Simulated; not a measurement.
A structure of Pd-slab on GaN-ML (a run towards one local minimum of the spacing) (the planes next to the gap being Ga/N below and Pd above; GaN-ML a predicted or substrate-bound sheet, here free; layers strained to one cell) off equilibrium:

```
CELL_PARAMETERS angstrom
      8.48505     0.00000     0.00000
     -4.24252     7.34827     0.00000
      0.00000     0.00000    27.83800
ATOMIC_POSITIONS crystal
  Ga 0.19048 0.23810 0.34126
  Ga 0.33333 0.66667 0.34126
  Ga 0.47619 0.09524 0.34126
  Ga 0.61905 0.52381 0.34126
  Ga 0.76190 0.95238 0.34126
  Ga 0.90476 0.38095 0.34126
  Ga 0.04762 0.80952 0.34126
  N  0.23809 0.04762 0.34126
  N  0.38095 0.47619 0.34126
  N  0.52381 0.90476 0.34126
  N  0.66667 0.33333 0.34126
  N  0.80952 0.76190 0.34126
  N  0.95238 0.19048 0.34126
  N  0.09524 0.61905 0.34126
  Pd 0.11111 0.22222 0.41670
  Pd 0.11111 0.55556 0.41670
  Pd 0.11111 0.88889 0.41670
  Pd 0.44444 0.22222 0.41670
  Pd 0.44444 0.55556 0.41670
  Pd 0.44444 0.88889 0.41670
  Pd 0.77778 0.22222 0.41670
  Pd 0.77778 0.55556 0.41670
  Pd 0.77778 0.88889 0.41670
  Pd 0.00000 0.00000 0.49737
  Pd 0.00000 0.33333 0.49737
  Pd 0.00000 0.66667 0.49737
  Pd 0.33333 0.00000 0.49737
  Pd 0.33333 0.33333 0.49737
  Pd 0.33333 0.66667 0.49737
  Pd 0.66667 0.00000 0.49737
  Pd 0.66667 0.33333 0.49737
  Pd 0.66667 0.66667 0.49737
  Pd 0.88889 0.11111 0.57805
  Pd 0.88889 0.44444 0.57805
  Pd 0.88889 0.77778 0.57805
  Pd 0.22222 0.11111 0.57805
  Pd 0.22222 0.44444 0.57805
  Pd 0.22222 0.77778 0.57805
  Pd 0.55555 0.11111 0.57805
  Pd 0.55556 0.44444 0.57805
  Pd 0.55556 0.77778 0.57805
  Pd 0.11111 0.22222 0.65873
  Pd 0.11111 0.55556 0.65873
  Pd 0.11111 0.88889 0.65873
  Pd 0.44444 0.22222 0.65873
  Pd 0.44444 0.55556 0.65873
  Pd 0.44444 0.88889 0.65873
  Pd 0.77778 0.22222 0.65873
  Pd 0.77778 0.55556 0.65873
  Pd 0.77778 0.88889 0.65873
```

These are PBE+D3(BJ) (plane waves to 420 eV, PAW) values and carry that method's errors. Spin–orbit coupling is left out. Its k-point mesh 5×5×1, Fermi–Dirac width 0.05 eV. A dipole correction is on.

What forces act on the atoms (eV/Å, in the order given)?


| atom | Fx | Fy | Fz |
|---|---|---|---|
| Ga1 | 1.088 | 0.079 | -2.447 |
| Ga2 | 0.000 | 0.000 | 0.042 |
| Ga3 | 0.172 | -0.118 | -0.306 |
| Ga4 | -0.189 | -0.090 | -0.306 |
| Ga5 | -0.612 | 0.903 | -2.447 |
| Ga6 | 0.016 | 0.208 | -0.306 |
| Ga7 | -0.476 | -0.982 | -2.447 |
| N8 | 0.036 | -0.022 | -1.301 |
| N9 | 0.105 | 0.333 | -1.275 |
| N10 | -0.341 | -0.075 | -1.275 |
| N11 | 0.000 | 0.000 | -1.629 |
| N12 | -0.037 | -0.020 | -1.301 |
| N13 | 0.001 | 0.042 | -1.301 |
| N14 | 0.236 | -0.258 | -1.275 |
| Pd15 | -1.209 | -0.180 | 3.700 |
| Pd16 | -0.243 | 0.174 | 0.739 |
| Pd17 | 0.449 | 1.137 | 3.700 |
| Pd18 | -0.203 | 0.310 | 1.461 |
| Pd19 | -0.029 | -0.297 | 0.739 |
| Pd20 | 0.272 | 0.123 | 0.739 |
| Pd21 | -0.167 | -0.331 | 1.461 |
| Pd22 | 0.370 | 0.020 | 1.461 |
| Pd23 | 0.760 | -0.957 | 3.700 |
| Pd24 | 0.000 | 0.000 | 0.530 |
| Pd25 | -0.024 | 0.151 | 0.286 |
| Pd26 | -0.054 | 0.135 | 0.296 |
| Pd27 | 0.143 | -0.054 | 0.286 |
| Pd28 | -0.090 | -0.115 | 0.296 |
| Pd29 | 0.000 | 0.000 | 0.170 |
| Pd30 | 0.144 | -0.021 | 0.296 |
| Pd31 | 0.000 | 0.000 | 0.147 |
| Pd32 | -0.118 | -0.096 | 0.286 |
| Pd33 | -0.001 | -0.008 | -0.154 |
| Pd34 | -0.014 | 0.018 | -0.196 |
| Pd35 | 0.007 | 0.003 | -0.154 |
| Pd36 | -0.006 | 0.005 | -0.154 |
| Pd37 | -0.019 | 0.002 | -0.187 |
| Pd38 | 0.012 | 0.016 | -0.187 |
| Pd39 | 0.022 | 0.003 | -0.196 |
| Pd40 | -0.009 | -0.021 | -0.196 |
| Pd41 | 0.008 | -0.018 | -0.187 |
| Pd42 | -0.013 | -0.007 | -0.107 |
| Pd43 | -0.008 | 0.000 | -0.132 |
| Pd44 | 0.000 | 0.015 | -0.107 |
| Pd45 | -0.003 | -0.001 | -0.131 |
| Pd46 | 0.004 | -0.007 | -0.132 |
| Pd47 | 0.004 | 0.007 | -0.132 |
| Pd48 | 0.003 | -0.002 | -0.131 |
| Pd49 | 0.000 | 0.004 | -0.131 |
| Pd50 | 0.013 | -0.008 | -0.107 |
